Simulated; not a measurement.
H on the 1x1 (0001) surface of hexagonal WC (cut with top plane W), one in a 2x2 cell, started at the site 'over C at depth 1.4 Å'

The numbers are results of PBE (plane waves to 420 eV, PAW), not measurements.

Set-up: 29 atoms, 8.4 Å thick at the start under the adsorbate (thin: gaps and levels are the slab's own); mesh 6x6x1; 0.1 eV smearing; dipole correction on; 12 atoms held, the rest relaxed; symmetry of the start imposed; no spin, no spin-orbit, no U, no dispersion correction. At the end it is bonded to 3 W. In PBE this state lies 0.15 eV over the lowest of the starts that converged ('bridge W-W (span 2.9 Å)').

- adsorption energy against ½ H2(g) = -0.74 eV
- work function of the top face = 4.43 eV
- change of the work function = -0.47 eV
- change of the step from the bottom to the top vacuum level, against the clean slab = -0.46 eV
- energy released by relaxation = 0.032 eV
- height of the binding atom over the mean of the host atoms within 0.3 Å of the top one = 1.062 Å
- nearest host atoms of the binding atom = W at 2.01 Å, W at 2.01 Å, W at 2.01 Å
- largest move of a host atom = 0.03 Å
- cost = roughly 5 core-minutes

A negative adsorption energy means that the adsorbate is more stable on the surface than in its reference.
